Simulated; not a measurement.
Defect: O vacancy in wurtzite BeO, charge state +2. Computed with PBE, PAW (plane waves to 420 eV).

Settings: 72 host sites, the relaxed PBE lattice, the Γ point alone, smearing 0.01 eV, spin-restricted, no image-charge correction. No zero-point or tunnelling terms. The charge state is imposed; whether it is stable for some Fermi level was not computed. Forms of the defect that were not tried may lie lower.

Barriers: single points on a 2×2×2 k-point mesh shifted by half a step along c at the bands' geometries (they differ from the bands' own by up to 0.14 eV, and are uncertain by about as much).

Relaxed starting cell (atoms counted from 1):

```
Be36O35
1.0
    8.13542     0.00000     0.00000
   -4.06771     7.04548     0.00000
    0.00000     0.00000     8.80898
Be O
36 35
Direct
  0.22188   0.11122   0.18716
  0.22188   0.11122   0.74951
  0.22296   0.44531   0.24739
  0.22535   0.44929   0.75281
  0.22296   0.77821   0.24739
  0.22535   0.77662   0.75281
  0.55489   0.11014   0.24739
  0.55648   0.10775   0.75281
  0.55489   0.44530   0.24739
  0.55648   0.44929   0.75281
  0.55521   0.77789   0.24992
  0.55521   0.77789   0.75170
  0.88779   0.11014   0.24739
  0.88381   0.10775   0.75281
  0.88855   0.44455   0.24828
  0.88854   0.44455   0.75150
  0.88779   0.77821   0.24739
  0.88381   0.77662   0.75280
  0.08440   0.24870   0.51624
  0.10708   0.22602   0.99437
  0.11120   0.55588   0.49983
  0.11003   0.55529   0.00051
  0.08440   0.83625   0.51624
  0.10708   0.88161   0.99437
  0.49685   0.24870   0.51624
  0.45148   0.22602   0.99437
  0.44488   0.55723   0.50237
  0.44474   0.55694   0.00065
  0.44488   0.88822   0.50237
  0.44474   0.88836   0.00065
  0.77722   0.22190   0.49983
  0.77780   0.22307   0.00051
  0.77722   0.55588   0.49983
  0.77780   0.55529   0.00051
  0.77587   0.88822   0.50237
  0.77616   0.88836   0.00065
  0.22188   0.11122   0.94307
  0.22152   0.44249   0.44016
  0.22209   0.44553   0.93925
  0.22152   0.77959   0.44016
  0.22209   0.77712   0.93925
  0.55351   0.11158   0.44016
  0.55598   0.11100   0.93925
  0.55351   0.44249   0.44016
  0.55598   0.44553   0.93925
  0.55521   0.77789   0.44062
  0.55521   0.77789   0.94048
  0.89061   0.11158   0.44016
  0.88756   0.11101   0.93925
  0.88855   0.44455   0.44073
  0.88855   0.44455   0.93990
  0.89061   0.77959   0.44016
  0.88756   0.77712   0.93925
  0.11081   0.22228   0.18798
  0.11095   0.22215   0.68883
  0.11100   0.55578   0.19069
  0.11103   0.55580   0.68855
  0.11082   0.88909   0.18798
  0.11094   0.88935   0.68883
  0.44401   0.22228   0.18798
  0.44375   0.22215   0.68883
  0.44388   0.55521   0.19066
  0.44426   0.55598   0.69027
  0.44388   0.88922   0.19066
  0.44426   0.88884   0.69027
  0.77732   0.22210   0.19069
  0.77730   0.22207   0.68855
  0.77732   0.55578   0.19069
  0.77730   0.55580   0.68855
  0.77789   0.88922   0.19066
  0.77712   0.88884   0.69028
```
Cell charge +2.

End state 1 differs by these moves (Å; atoms that move under 0.08 Å are left out):

| atom | element | Δx | Δy | Δz |
|---|---|---|---|---|
| 1 | Be | 0.32 | -0.19 | 0.70 |
| 3 | Be | 0.00 | 0.37 | 0.17 |
| 13 | Be | -0.32 | -0.18 | 0.17 |
| 19 | Be | 0.32 | -0.19 | -0.14 |
| 20 | Be | 0.05 | -0.03 | -0.50 |
| 23 | Be | -0.01 | 0.34 | -0.12 |
| 25 | Be | -0.30 | -0.16 | -0.12 |
| 54 | O | 1.35 | -0.78 | 2.21 |

Estimate the forward and backward barriers to end state 1 that PBE, PAW returns for this input.

forward 2.16 eV, backward 2.16 eV; at the saddle point atom 54 has neighbours Be at 1.46, Be at 1.55 Å. The saddle point's order was not checked, and it lies on a symmetry element of the cell, where a band can be held.

End state 2 differs by these moves (Å; atoms that move under 0.08 Å are left out):

```
atom  element     Δx     Δy     Δz
----  -------  -----  -----  -----
1          Be  -0.01   0.00   0.53
9          Be   0.00  -0.01  -0.53
19         Be   0.31  -0.19  -0.12
23         Be   0.00   0.37  -0.14
25         Be  -0.32  -0.56   0.00
26         Be  -0.05  -0.08   0.00
27         Be  -0.32   0.17   0.12
33         Be   0.32   0.18   0.14
44          O  -1.34  -2.32   0.00
```

Estimate the forward and backward barriers to end state 2 that PBE, PAW returns for this input.

forward 2.60 eV, backward 2.60 eV; at the saddle point atom 44 has neighbours Be at 1.49, 2 Be at 1.81 Å. The saddle point's order was not checked, and it lies on a symmetry element of the cell, where a band can be held.
